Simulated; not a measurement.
Start from HfSiO4 (space group I4_1/amd, No. 141; a = 6.645 Å, c = 6.014 Å). Axes: x, y, z lie along a, b, c of the conventional cell.

Structures relaxed with PBE, spin-orbit coupling left out.

Base:

Simulated powder pattern, Cu Kα1, λ = 1.54056 Å (kinematic, ideal powder, no thermal factors, no anomalous dispersion; the 10 strongest lines at most, above 2 %, up to 2θ = 90°):

| 2θ (°) | I/Imax (%) | hkl |
|---|---|---|
| 19.89 | 88 | (101) |
| 26.81 | 100 | (200) |
| 33.61 | 34 | (211) |
| 35.41 | 74 | (112) |
| 38.28 | 22 | (220) |
| 43.50 | 24 | (301) |
| 47.32 | 18 | (103) |
| 51.84 | 22 | (321) |
| 53.13 | 62 | (312) |
| 67.35 | 18 | (332) |

Modification: compressive biaxial strain of 0.79 % in the plane normal to [001], as in epitaxy on a mismatched substrate; the out-of-plane cell vector and the atoms relax.

Task: Predict the new powder pattern.

Result: 
Simulated powder pattern, Cu Kα1, λ = 1.54056 Å (kinematic, ideal powder, no thermal factors, no anomalous dispersion; the 10 strongest lines at most, above 2 %, up to 2θ = 90°):

| 2θ (°) | d (Å) | I/Imax (%) | hkl |
|---|---|---|---|
| 19.91 | 4.456 | 90 | (101) |
| 27.03 | 3.296 | 100 | (200) |
| 33.80 | 2.650 | 35 | (211) |
| 35.36 | 2.536 | 76 | (112) |
| 38.59 | 2.331 | 22 | (220) |
| 43.79 | 2.065 | 24 | (301) |
| 47.12 | 1.927 | 18 | (103) |
| 52.22 | 1.750 | 22 | (321) |
| 53.34 | 1.716 | 62 | (312) |
| 67.75 | 1.382 | 18 | (332) |

The indices refer to the base's conventional cell; one index is shown for lines that coincide.

No phonon test of stability was made.
